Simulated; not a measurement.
Functionals compared on the 1x1 (0001) surface of TiB2 (cut with top plane 2 B), in the program (plane waves, PAW). The structure was relaxed with PBE; the other rows are single points on it. Cutoff 420 eV (500 eV for r2SCAN).

Model: 44-atom slab in a 2x2 supercell of the unreconstructed surface, 9.5 Å thick at the start (thin: gaps and levels are the slab's own), 5x5x1 mesh, Fermi-Dirac 0.1 eV, dipole correction, 20 atoms held, the rest relaxed; start symmetry kept, larger cells not searched; no spin, no spin-orbit, no U. These notes are the PBE run's.

```csv
functional,work function of the top face (eV),rough cost of the single point
PBE,6.04,–
RPBE,[?],very roughly 80 core-seconds
r2SCAN,6.18,roughly 2.4 core-minutes
```

**Question.** Some entries are withheld; supply them.

**Answer.** 
- RPBE, work function of the top face (eV): 5.94

The program is a quantum-chemistry and plane-wave code.
